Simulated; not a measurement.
Consider a 24-atom cell of (Hf,Ta)O(O,N) started in the baddeleyite structure, site fractions Hf 0.500, Ta 0.500, O 0.500, N 0.500, short-range order +0.14 among the nearest mixed sites of the first mixed sublattice (0 is random, a negative value favours unlike neighbours), space group P1 at the end. Its start:

```yaml
crystal:
  lattice:
    - [4.21640, -0.00016, 5.22450]
    - [-5.09905, 5.14615, 0.00223]
    - [-5.09620, -5.14332, 0.00025]
  atoms:
    - { symbol: Ta, position: [0.71835, 0.94968, 0.49057] }
    - { symbol: Hf, position: [0.70792, 0.44797, 0.98505] }
    - { symbol: Hf, position: [0.28844, 0.55317, 0.01134] }
    - { symbol: Ta, position: [0.27880, 0.06351, 0.50797] }
    - { symbol: Hf, position: [0.79580, 0.02224, 0.06096] }
    - { symbol: Ta, position: [0.78920, 0.50833, 0.56471] }
    - { symbol: Ta, position: [0.20502, 0.48121, 0.43927] }
    - { symbol: Hf, position: [0.20791, 0.97947, 0.94397] }
    - { symbol: N, position: [0.97502, 0.13157, 0.40727] }
    - { symbol: N, position: [0.97057, 0.63216, 0.87472] }
    - { symbol: N, position: [0.03516, 0.37293, 0.12753] }
    - { symbol: O, position: [0.02886, 0.85954, 0.60088] }
    - { symbol: O, position: [0.55048, 0.62991, 0.37939] }
    - { symbol: O, position: [0.51369, 0.09825, 0.85378] }
    - { symbol: O, position: [0.48147, 0.89824, 0.14844] }
    - { symbol: N, position: [0.46455, 0.38248, 0.61292] }
    - { symbol: O, position: [0.34804, 0.80317, 0.47375] }
    - { symbol: O, position: [0.34559, 0.30226, 0.97425] }
    - { symbol: O, position: [0.65216, 0.69993, 0.02330] }
    - { symbol: O, position: [0.65177, 0.18953, 0.52392] }
    - { symbol: O, position: [0.14043, 0.51505, 0.68355] }
    - { symbol: O, position: [0.15623, 0.02116, 0.20363] }
    - { symbol: O, position: [0.85003, 0.97961, 0.79538] }
    - { symbol: O, position: [0.84450, 0.47866, 0.31344] }
```

Level of theory: r2SCAN (plane waves to 500 eV, PAW). No spin–orbit coupling; the runs are not spin-polarised. Its k-point mesh 4×4×4, Fermi–Dirac width 0.01 eV.

Predict the alloy's volume, bond lengths and gap.


```
Property                                                                                         Value
--------------------------------------------------------  --------------------------------------------
volume per atom                                                                               11.17 Å³
O–Ta bonds (within 1.22 times the sum of covalent radii)  2.098 Å on average, from 1.927 to 2.267 (20)
Hf–O bonds (within 1.22 times the sum of covalent radii)  2.142 Å on average, from 2.040 to 2.327 (20)
N–Ta bonds (within 1.22 times the sum of covalent radii)   2.060 Å on average, from 1.964 to 2.236 (8)
Hf–N bonds (within 1.22 times the sum of covalent radii)   2.208 Å on average, from 2.135 to 2.347 (8)
r2SCAN gap over the mesh and listed points off it                                              3.23 eV
```
